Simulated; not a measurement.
**Response to strain in Ir**

Start from Ir in the fcc (Cu type) structure (space group Fm-3m, No. 225; a = 3.872 Å; relaxed with 0.1 eV smearing). Axes: x, y, z lie along the cube axes.

Strains are applied to the cell and any free atomic positions relax; under biaxial strain the out-of-plane vector relaxes too; under stress the whole cell relaxes.

Level of theory: PBE (PAW, spin-orbit coupling left out).

Candidates:
(a) uniaxial strain ε_xx = −2.89 %
(b) uniaxial stress, 8 GPa tension along x
(c) biaxial strain −0.74 %, plane normal [001], relaxed out of plane
(d) uniaxial strain ε_xx = +5.96 %
(e) uniaxial strain ε_zz = +3.14 %

Notes on the quantities. energy relative to the base: free energy F.

### Question
Order them by energy relative to the base, highest first.

### Answer
(d) uniaxial strain ε_xx = +5.96 % (+82 meV/atom), (e) uniaxial strain ε_zz = +3.14 % (+24 meV/atom), (a) uniaxial strain ε_xx = −2.89 % (+23 meV/atom), (b) uniaxial stress, 8 GPa tension along x (+6.6 meV/atom), (c) biaxial strain −0.74 %, plane normal [001], relaxed out of plane (+3.2 meV/atom)

Beyond what the load breaks, stability against distortions was not tested. All final runs are without spin polarisation.
